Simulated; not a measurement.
The reference is CoSi2 (space group Fm-3m, No. 225; a = 5.360 Å; non-magnetic). Axes: x, y, z lie along the cube axes.

(Cell as relaxed with PBE.)

Levels (PAW, earlier PAW set): PBE (420 eV, spin-orbit coupling left out); r2SCAN (500 eV, no SOC).

Each level relaxes its own structure.

| base | PBE | r2SCAN |
|---|---|---|
| volume per atom | 12.84 Å³ | 12.51 Å³ |
| lattice parameter a | 5.360 Å | 5.315 Å |
| band gap | zero | zero |

Now apply this change: a free-standing slab of 4 layers (12 atoms, 3 a layer) is cut normal to [111], with 15 Å of vacuum and the in-plane cell held at bulk.

| quantity | PBE | r2SCAN |
|---|---|---|
| excess energy per area of both faces (slab less bulk energy over the cell's area: twice a surface energy) (uncertain by up to 0.2 J/m²) | 2.9 J/m² | 3.4 J/m² |
| shortest interatomic distance | 2.288 Å | 2.266 Å |
| band gap | zero | zero |

PBE's excess energy per area of both faces lies 0.5 J/m² below r2SCAN's; PBE's shortest interatomic distance lies 0.0212 Å above r2SCAN's (0.9 %); the two agree on the band gap. Neither level is exact; r2SCAN is the comparison here, not a measurement.

Slab and bulk use different k-meshes, which limits the precision of the excess energy. No phonon test of stability was made. Starting moments died away, wholly or in part, for the base; another magnetic solution may exist. All final runs are without spin polarisation. An odd electron count without spin: CoSi2.
